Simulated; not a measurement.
The parent structure is Ge in the diamond structure (space group Fd-3m, No. 227; a = 5.762 Å). Axes: x, y, z lie along the cube axes.

Method: PBE, scalar-relativistic without spin-orbit coupling, earlier PAW set.

Before the change:

| Property | Result |
|---|---|
| Pressure | 0.0 GPa |
| Shortest interatomic distance | 4.715 bohr |

The change: biaxial strain +1.59 %, plane normal [111], relaxed out of plane (Cartesian); in-plane vectors clamped, the third vector and the atoms free.

### Question
What does the calculation give for the pressure, shortest interatomic distance and energy relative to the base after the change?

### Answer
The pressure (mean of the normal stresses, compression positive) goes from zero to -1.4 GPa; the shortest interatomic distance increases by 0.0085 bohr, from 4.715 bohr to 4.724 bohr; the energy goes up by 5.2 meV/atom.

Whether these cells are dynamically stable was not tested.
